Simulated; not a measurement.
Electronic density of states of amorphous B₂₂Li₁₄O₄₀, density 1.93 g/cm³, on a 2×2×2 Γ-centred mesh with a Gaussian width of 0.1 eV; energies count from the Fermi level, whose place inside the gap is arbitrary. Cell and mesh are small, so fine structure isn't converged. Level of theory: PBE, scalar-relativistic without spin-orbit coupling (plane waves to 420 eV, PAW). Sampling: a 2×2×2 Γ-centred mesh; Fermi-Dirac width 0.02 eV; no spin polarisation. At PBE the levels at the filled edge of the gap are localised (band-tail or defect states), and the nearest spread-out levels lie 5.6 eV apart at the zone centre.

Preparation: random packing, a CHGNet melt and quench, and a DFT relaxation. O atoms were pushed apart under 1.9 Å during the dynamics, to hinder bonds among them. The hot cell was widened where its pressure passed 15 GPa and brought back towards the set density. It is the lowest in DFT energy of 2 quenches. It is a model cell: composition and starting density were chosen by hand, and all elements were melted together. No dispersion term was used. Its density started from a set value of 1.93 and ended at 1.93 g/cm³. Cooling (nominally 210 K/ps over its main leg) ran many orders faster than in experiment, which tends to leave more defects and strain. A cell of this size samples the disorder only roughly. Volume and shape were free in the relaxation.

(E - EF (eV), states/(eV atom)): (-12.00, 0.12); (-11.90, 0.11); (-11.80, 0.11); (-11.70, 0.20); (-11.60, 0.26); (-11.50, 0.23); (-11.40, 0.22); (-11.30, 0.22); (-11.20, 0.17); (-11.10, 0.17); (-11.00, 0.19); (-10.90, 0.20); (-10.80, 0.20); (-10.70, 0.17); (-10.60, 0.17); (-10.50, 0.17); (-10.40, 0.22); (-10.30, 0.20); (-10.20, 0.14); (-10.10, 0.15); (-10.00, 0.21); (-9.90, 0.31); (-9.80, 0.31); (-9.70, 0.25); (-9.60, 0.25); (-9.50, 0.31); (-9.40, 0.27); (-9.30, 0.18); (-9.20, 0.21); (-9.10, 0.23); (-9.00, 0.17); (-8.90, 0.19); (-8.80, 0.21); (-8.70, 0.11); (-8.60, 0.11); (-8.50, 0.13); (-8.40, 0.14); (-8.30, 0.23); (-8.20, 0.23); (-8.10, 0.26); (-8.00, 0.28); (-7.90, 0.27); (-7.80, 0.27); (-7.70, 0.28); (-7.60, 0.23); (-7.50, 0.28); (-7.40, 0.28); (-7.30, 0.26); (-7.20, 0.29); (-7.10, 0.36); (-7.00, 0.44); (-6.90, 0.47); (-6.80, 0.42); (-6.70, 0.38); (-6.60, 0.39); (-6.50, 0.45); (-6.40, 0.45); (-6.30, 0.44); (-6.20, 0.43); (-6.10, 0.40); (-6.00, 0.36); (-5.90, 0.38); (-5.80, 0.46); (-5.70, 0.47); (-5.60, 0.49); (-5.50, 0.51); (-5.40, 0.52); (-5.30, 0.55); (-5.20, 0.54); (-5.10, 0.47); (-5.00, 0.47); (-4.90, 0.58); (-4.80, 0.64); (-4.70, 0.63); (-4.60, 0.62); (-4.50, 0.59); (-4.40, 0.58); (-4.30, 0.59); (-4.20, 0.52); (-4.10, 0.49); (-4.00, 0.50); (-3.90, 0.48); (-3.80, 0.44); (-3.70, 0.39); (-3.60, 0.39); (-3.50, 0.37); (-3.40, 0.37); (-3.30, 0.43); (-3.20, 0.41); (-3.10, 0.37); (-3.00, 0.30); (-2.90, 0.08); (-2.80, 0.06); (-2.70, 0.24); (-2.60, 0.25); (-2.50, 0.17); (-2.40, 0.07); (-2.30, 0.01); (-2.20, 0.03); (-2.10, 0.12); (-2.00, 0.10); (-1.90, 0.01); (-1.80, 0.00); (-1.70, 0.00); (-1.60, 0.00); (-1.50, 0.00); (-1.40, 0.00); (-1.30, 0.00); (-1.20, 0.00); (-1.10, 0.00); (-1.00, 0.00); (-0.90, 0.00); (-0.80, 0.00); (-0.70, 0.00); (-0.60, 0.00); (-0.50, 0.00); (-0.40, 0.00); (-0.30, 0.00); (-0.20, 0.00); (-0.10, 0.00); (0.00, 0.00); (0.10, 0.00); (0.20, 0.00); (0.30, 0.00); (0.40, 0.00); (0.50, 0.00); (0.60, 0.00); (0.70, 0.00); (0.80, 0.00); (0.90, 0.00); (1.00, 0.00); (1.10, 0.00); (1.20, 0.00); (1.30, 0.00); (1.40, 0.00); (1.50, 0.00); (1.60, 0.00); (1.70, 0.00); (1.80, 0.00); (1.90, 0.01); (2.00, 0.09); (2.10, 0.14); (2.20, 0.05); (2.30, 0.02); (2.40, 0.03); (2.50, 0.03); (2.60, 0.06); (2.70, 0.08); (2.80, 0.15); (2.90, 0.24); (3.00, 0.25); (3.10, 0.16); (3.20, 0.11); (3.30, 0.20); (3.40, 0.25); (3.50, 0.29); (3.60, 0.29); (3.70, 0.29); (3.80, 0.30); (3.90, 0.32); (4.00, 0.33); (4.10, 0.31); (4.20, 0.29); (4.30, 0.32); (4.40, 0.33); (4.50, 0.31); (4.60, 0.26); (4.70, 0.27); (4.80, 0.23); (4.90, 0.24); (5.00, 0.23); (5.10, 0.18); (5.20, 0.17); (5.30, 0.19); (5.40, 0.18); (5.50, 0.16); (5.60, 0.17)

The level gap on this mesh is 4.10 eV; the broadening fills part of it in the curve.
